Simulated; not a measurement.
Start from MgSe in the rock salt structure (space group Fm-3m, No. 225; a = 5.508 Å). Axes: x, y, z lie along the cube axes.

Method: PBE, no SOC.

Before the change:

* **Valence-band top at Γ**: 0.00, 0.00, 0.00 eV
* **Smallest direct gap**: 2.40 eV
* **Band gap**: 1.77 eV

Perturbation: the cell is stretched by 2.00 % along z with no lateral relaxation; the atoms relax in the strained cell.

Question: Predict the new valence-band top at Γ, energy relative to the base, smallest direct gap, hole mass and band gap.

Answer: The valence-band top at Γ (three highest levels, from the VBM) becomes 0.00, -0.09, -0.09 eV (base: 0.00, 0.00, 0.00 eV); the energy rises by 2.7 meV/atom; the smallest direct gap falls by 0.187 eV (2.40 eV → 2.22 eV); the hole mass is 0.15 mₑ along z, 0.85 mₑ across (at Γ); the band gap decreases by 0.12 eV, from 1.77 eV to 1.65 eV.

Masses are band curvatures over ±0.01 Å⁻¹ around the edge. Whether these cells are dynamically stable was not tested.
